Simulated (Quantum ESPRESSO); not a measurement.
## Quantum ESPRESSO run on a (001) slab of PbTe (cut from a parent of space group no. 225; 4 atoms in the cell): self-consistent single point

Method: PBE, GBRV 1.5 ultrasoft (PBE) pseudopotentials (plane waves; Quantum ESPRESSO).

This input was run:

```fortran
&CONTROL
    calculation = 'scf',
    outdir = './tmp',
    pseudo_dir = './',
    verbosity = 'high',
    tprnfor = .true.,
    tstress = .true.,
/
&SYSTEM
    ibrav = 6,
    celldm(1) = 8.60620206,
    celldm(3) = 3.7811873244,
    nat = 4,
    ntyp = 2,
    ecutwfc = 40,
    ecutrho = 200,
    occupations = 'smearing',
    smearing = 'fermi-dirac',
    degauss = 0.0036749,
/
&ELECTRONS
    conv_thr = 1.0d-10,
    mixing_beta = 0.4,
    mixing_mode = 'local-TF',
/
ATOMIC_SPECIES
Pb   207.2000  pb_pbe_v1.uspp.F.UPF
Te   127.6000  te_pbe_v1.uspp.F.UPF
ATOMIC_POSITIONS {alat}
Pb    0.00000000    0.00000000    2.24414602
Pb   -0.50000000    0.50000000    1.53704130
Te   -0.50000000    0.50000000    2.24414602
Te    0.00000000    0.00000000    1.53704130
K_POINTS {automatic}
4 4 1  0 0 0
```

The program printed (abridged):

```
     G-vector sticks info
     --------------------
     sticks:   dense  smooth     PW     G-vecs:    dense   smooth      PW
     Sum        1185     949    277               115195    82415   13059

     bravais-lattice index     =            6
     lattice parameter (alat)  =       8.6062  a.u.
     unit-cell volume          =    2410.2540 (a.u.)^3
     number of atoms/cell      =            4
     number of atomic types    =            2
     number of electrons       =        40.00
     number of Kohn-Sham states=           24
     kinetic-energy cutoff     =      40.0000  Ry
     charge density cutoff     =     200.0000  Ry
     scf convergence threshold =      1.0E-10
     mixing beta               =       0.4000
     number of iterations used =            8  local-TF  mixing
     Exchange-correlation= SLA  PW   PBE  PBE
                           (   1   4   3   4   0   0   0)

     crystal axes: (cart. coord. in units of alat)
               a(1) = (   1.000000   0.000000   0.000000 )
               a(2) = (   0.000000   1.000000   0.000000 )
               a(3) = (   0.000000   0.000000   3.781187 )

     reciprocal axes: (cart. coord. in units 2 pi/alat)
               b(1) = (  1.000000  0.000000  0.000000 )
               b(2) = (  0.000000  1.000000  0.000000 )
               b(3) = (  0.000000  0.000000  0.264467 )

     ./pb_pbe_v1.uspp.F.UPF
     Pseudo is Ultrasoft + core correction, Zval = 14.0
     Using radial grid of  899 points,  6 beta functions with:
     Q(r) pseudized with  6 coefficients,  rinner =    1.000   1.000   1.000
                                                       1.000   1.000

     ./te_pbe_v1.uspp.F.UPF
     Pseudo is Ultrasoft + core correction, Zval =  6.0
     Using radial grid of  891 points,  5 beta functions with:
     Q(r) pseudized with  6 coefficients,  rinner =    1.800   1.800   1.800
                                                       1.800   1.800

   [... lines left out ...]

     site n.     atom                  positions (cryst. coord.)
         1        Pb     tau(   1) = (  0.0000000  0.0000000  0.5935030  )
         2        Pb     tau(   2) = ( -0.5000000  0.5000000  0.4064970  )
         3        Te     tau(   3) = ( -0.5000000  0.5000000  0.5935030  )
         4        Te     tau(   4) = (  0.0000000  0.0000000  0.4064970  )

     number of k points=     6  Fermi-Dirac smearing, width (Ry)=  0.0037
                       cart. coord. in units 2pi/alat
        k(    1) = (   0.0000000   0.0000000   0.0000000), wk =   0.1250000
        k(    2) = (   0.0000000   0.2500000   0.0000000), wk =   0.5000000
        k(    3) = (   0.0000000  -0.5000000   0.0000000), wk =   0.2500000
        k(    4) = (   0.2500000   0.2500000   0.0000000), wk =   0.5000000
        k(    5) = (   0.2500000  -0.5000000   0.0000000), wk =   0.5000000
        k(    6) = (  -0.5000000  -0.5000000   0.0000000), wk =   0.1250000

     Dense  grid:   115195 G-vectors     FFT dimensions: (  40,  40, 150)

     Smooth grid:    82415 G-vectors     FFT dimensions: (  36,  36, 135)

     Initial potential from superposition of free atoms

     starting charge      39.9949, renormalised to      40.0000

     negative rho (up, down):  3.093E-02 0.000E+00
     Self-consistent Calculation

     iteration #  1     ecut=    40.00 Ry     beta= 0.40
     Davidson diagonalization with overlap

---- Real-time Memory Report at c_bands before calling an iterative solver
           406 MiB given to the printing process from OS
            95 MiB allocation reported by mallinfo(arena+hblkhd)
------------------
     ethr =  1.00E-02,  avg # of iterations =  2.0

     Threshold (ethr) on eigenvalues was too large:
     Diagonalizing with lowered threshold

     Davidson diagonalization with overlap

---- Real-time Memory Report at c_bands before calling an iterative solver
           446 MiB given to the printing process from OS
           122 MiB allocation reported by mallinfo(arena+hblkhd)
------------------
     ethr =  3.09E-04,  avg # of iterations =  2.5

     negative rho (up, down):  2.855E-02 0.000E+00

     total energy              =    -381.41032395 Ry
     estimated scf accuracy    <       0.12398790 Ry

     iteration #  2     ecut=    40.00 Ry     beta= 0.40
     Davidson diagonalization with overlap

   [... lines left out ...]
     estimated scf accuracy    <       0.00646006 Ry

   [... 15 blocks of this kind left out ...]

     iteration # 19     ecut=    40.00 Ry     beta= 0.40
     Davidson diagonalization with overlap

---- Real-time Memory Report at c_bands before calling an iterative solver
           494 MiB given to the printing process from OS
           168 MiB allocation reported by mallinfo(arena+hblkhd)
------------------
     ethr =  9.26E-13,  avg # of iterations =  4.8

     negative rho (up, down):  3.118E-02 0.000E+00

     total energy              =    -381.39494554 Ry
     estimated scf accuracy    <          1.9E-10 Ry

     iteration # 20     ecut=    40.00 Ry     beta= 0.40
     Davidson diagonalization with overlap

---- Real-time Memory Report at c_bands before calling an iterative solver
           494 MiB given to the printing process from OS
           168 MiB allocation reported by mallinfo(arena+hblkhd)
------------------
     ethr =  4.84E-13,  avg # of iterations =  2.5

     negative rho (up, down):  3.118E-02 0.000E+00
     End of self-consistent calculation

          k = 0.0000 0.0000 0.0000 ( 10321 PWs)   bands (ev):

   -16.6542 -16.6238 -16.5963 -16.5963 -16.5831 -16.5831 -16.5688 -16.5671
   -16.5638 -16.5613 -11.3397 -10.4342  -6.7749  -5.8390  -2.9309  -2.1328
    -2.1328  -1.3757  -1.3757  -0.4171   1.5379   3.6270   3.9820   4.4043

     occupation numbers
     1.0000   1.0000   1.0000   1.0000   1.0000   1.0000   1.0000   1.0000
     1.0000   1.0000   1.0000   1.0000   1.0000   1.0000   1.0000   1.0000
     1.0000   1.0000   1.0000   1.0000   0.0000   0.0000   0.0000   0.0000

          k = 0.0000 0.2500 0.0000 ( 10313 PWs)   bands (ev):

   -16.6427 -16.6213 -16.5974 -16.5950 -16.5881 -16.5864 -16.5720 -16.5688
   -16.5602 -16.5564 -10.9951 -10.1874  -7.5985  -6.7891  -2.5552  -1.6360
    -1.4332  -0.9250  -0.5752  -0.5058   1.3339   2.6924   2.9197   3.5251

     occupation numbers
     1.0000   1.0000   1.0000   1.0000   1.0000   1.0000   1.0000   1.0000
     1.0000   1.0000   1.0000   1.0000   1.0000   1.0000   1.0000   1.0000
     1.0000   1.0000   1.0000   1.0000   0.0000   0.0000   0.0000   0.0000

   [... 4 blocks of this kind left out ...]

     the Fermi energy is     0.6800 ev

!    total energy              =    -381.39494554 Ry
     estimated scf accuracy    <          5.1E-11 Ry
     smearing contrib. (-TS)   =      -0.00000012 Ry
     internal energy E=F+TS    =    -381.39494543 Ry

     The total energy is F=E-TS. E is the sum of the following terms:
     one-electron contribution =    -732.77734257 Ry
     hartree contribution      =     380.09598112 Ry
     xc contribution           =    -155.56180682 Ry
     ewald contribution        =     126.84822284 Ry

     convergence has been achieved in  20 iterations

     negative rho (up, down):  3.118E-02 0.000E+00

     Forces acting on atoms (cartesian axes, Ry/au):

     atom    1 type  1   force =     0.00000000    0.00000000   -0.02399059
     atom    2 type  1   force =     0.00000000    0.00000000    0.02399059
     atom    3 type  2   force =     0.00000000    0.00000000   -0.01173761
     atom    4 type  2   force =     0.00000000    0.00000000    0.01173761

     Total force =     0.037771     Total SCF correction =     0.000055

     negative rho (up, down):  3.118E-02 0.000E+00
          total   stress  (Ry/bohr**3)                   (kbar)     P=        0.88
   0.00005417   0.00000000   0.00000000            7.97        0.00        0.00
   0.00000000   0.00005417   0.00000000            0.00        7.97        0.00
   0.00000000   0.00000000  -0.00009046            0.00        0.00      -13.31

   JOB DONE.
```

The run converged in 20 iterations.

The starting cell has typed, rounded lattice constants, without a prior relaxation at this level. The slab is cut from that crystal, and its faces are unrelaxed. Its lattice was rescaled by up to half a per cent. The slab is only two atomic layers thick, so its bands aren't those of bulk PbTe. Spin polarisation is off, which suits this closed-shell slab with a gap. Spin–orbit coupling is left out too, though it is strong in Pb and Te and would shift the bands near the gap.

Cost on one core of a shared machine: roughly 2 min.
